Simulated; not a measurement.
```
CELL_PARAMETERS angstrom
     -0.00338     6.09948     6.09173
      6.08834     0.00000     6.08834
      6.09173     6.09948    -0.00338
ATOMIC_POSITIONS crystal
  Cd 0.00095 0.99905 0.00095
  Mg 0.99987 0.99795 0.49987
  Mg 0.99904 0.50096 0.99904
  Cd 0.99992 0.50191 0.49992
  Cd 0.49992 0.99825 0.99992
  Cd 0.50095 0.99905 0.50095
  Mg 0.49987 0.50231 0.99987
  Mg 0.49904 0.50096 0.49904
  Se 0.11946 0.13077 0.13068
  Se 0.12209 0.12211 0.62209
  Se 0.13068 0.61909 0.11946
  Se 0.12799 0.62749 0.62799
  Se 0.62209 0.13370 0.12209
  Se 0.63068 0.13077 0.61946
  Se 0.62799 0.61652 0.12799
  Se 0.61946 0.61909 0.63068
```

The mixing enthalpy is taken against the end members in the zinc blende type (which need not be the stable form of MgSe and CdSe), relaxed in the same cell and mesh.

The numbers are results of PBE (plane waves to 420 eV, PAW), not measurements. No spin–orbit coupling; PBE gaps are too small against experiment. Its k-point mesh 4×4×4, Fermi–Dirac width 0.01 eV.

Task: Give the composition and order of this alloy cell, and its volume, bond lengths, mixing enthalpy and gap.

Result: A 16-atom cell of (Mg,Cd)Se started in the zinc blende structure, site fractions Mg 0.500, Cd 0.500, short-range order -0.17 among the nearest mixed sites of the first mixed sublattice (0 is random, a negative value favours unlike neighbours), space group Ima2 at the end, an ordered arrangement that its symmetry holds.
- volume per atom = 28.29 Å³
- Cd–Se bonds (within 1.22 times the sum of covalent radii) = 2.675 Å on average, from 2.668 to 2.685 (16)
- Mg–Se bonds (within 1.22 times the sum of covalent radii) = 2.604 Å on average, from 2.593 to 2.613 (16)
- mixing enthalpy per site of the mixed sublattice = 7 meV
- departure of the mean lattice parameter from Vegard's line = under 0.15 %, inside the noise of the relaxations
- PBE gap over the mesh and listed points off it = 1.35 eV
